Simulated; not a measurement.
Unnamed-code run on NaYS2 (R-3m, 4 atoms in the cell): self-consistent single point.

Method: PBEsol, default PAW files made with PBE (plane waves; the unnamed code).

```
NaYS2
1.0
    1.98776     1.14763     6.60086
   -1.98776     1.14763     6.60086
    0.00000    -2.29527     6.60086
Na Y S
1 1 2
Direct
  0.00000   0.00000   0.00000
  0.50000   0.50000   0.50000
  0.24292   0.24292   0.24292
  0.75708   0.75708   0.75708
```

Reference input (self-consistent single point, DFT, LDA (PW92), plane waves, default PAW files made with PBE): kpoints.mp_grid.grid = 7 7 7; hamiltonian.xc = lda; hamiltonian.pseudopotentials = {kind: paw} (the program's default PAW files); scf.occupations.method = fixed. This run's input differs from it in these lines:

Unnamed-code input:
```diff
@@ -13,3 +13,3 @@
 hamiltonian:
-  xc: lda
+  xc: pbesol
   pseudopotentials: { kind: paw }
```

The program printed (abridged):

```
SCF iter   1: F=—  HF=-7048.305879 eV  |F-HF|=—  |Δ(HF+E_count)|=         —  Δρ=4.38e-3  dr2=2.98e-2  ethr=1.77e-3  ⟨swp⟩=5.5  Hψ=3709  notcnv=0  defer=75
all-band conjugate gradients solve this SCF's bands
preconditioner: auto → Resta (q_TF=auto, 2.295 Å⁻¹)
SCF iter   2: F=—  HF=-7048.297341 eV  |F-HF|=—  |Δ(HF+E_count)|=   8.54e-3  Δρ=1.60e-3  dr2=3.30e-3  ethr=9.31e-5  ⟨swp⟩=2.3  Hψ=1516  notcnv=0  defer=86
SCF iter   3: F=—  HF=-7048.296740 eV  |F-HF|=—  |Δ(HF+E_count)|=   6.01e-4  Δρ=5.13e-4  dr2=2.46e-4  ethr=1.03e-5  ⟨swp⟩=2.0  Hψ=1289  notcnv=0  defer=87
SCF iter   4: F=—  HF=-7048.296766 eV  |F-HF|=—  |Δ(HF+E_count)|=   2.59e-5  Δρ=7.54e-5  dr2=5.92e-6  ethr=7.68e-7  ⟨swp⟩=2.0  Hψ=1179  notcnv=0  defer=65
SCF iter   5: F=—  HF=-7048.296786 eV  |F-HF|=—  |Δ(HF+E_count)|=   2.05e-5  Δρ=2.17e-5  dr2=8.32e-7  ethr=1.85e-8  ⟨swp⟩=2.0  Hψ=1216  notcnv=0
SCF iter   6: F=-7048.296786 eV  HF=-7048.296786 eV  |F-HF|=1.21e-8  |Δ(HF+E_count)|=   2.74e-7  Δρ=5.30e-6  dr2=4.98e-8  ethr=3.13e-10  ⟨swp⟩=5.1  Hψ=4304  notcnv=0
SCF 1 converged in 6 iterations: F = -7048.296786 eV  dr2 = 4.98e-8
Free energy (F): -7048.296786 eV
Internal energy: -7048.296786 eV  (E = F + TS)
E sigma→0 (E₀):  -7048.296786 eV
Fermi energy:    5.533150 eV
--- Forces (eV/Å), atoms counted from 1 ---
  atom   1  Na    -0.00000000     0.00000000    -0.00000000
  atom   2  Y     -0.00000000     0.00000000    -0.00000000
  atom   3  S     -0.00000000     0.00000000    -0.17580964
  atom   4  S      0.00000000    -0.00000000     0.17580964
--- Stress (GPa, compression-positive) ---
       -1.781956       0.000000      -0.000000
        0.000000      -1.781956      -0.000000
       -0.000000      -0.000000      -1.197442
  P = ⅓ Tr σ = -1.5871 GPa (-15.871 kbar)
  The stress holds the Pulay correction. Without it, at fixed plane waves, as pw.x and ABINIT print it: P = -1.5899 GPa
```

The run converged in 6 iterations. Against the reference run the pressure goes from -3.56 to -1.59 GPa, the largest force goes from 0.241 to 0.176 eV/Å and the gap on the mesh goes from 2.166 to 2.234 eV.

The starting cell comes from a database of computed structures (which also holds hypothetical and non-ambient phases and stackings), without a prior relaxation at this level. The unnamed code's pressure includes its estimate of the finite-basis (Pulay) stress.
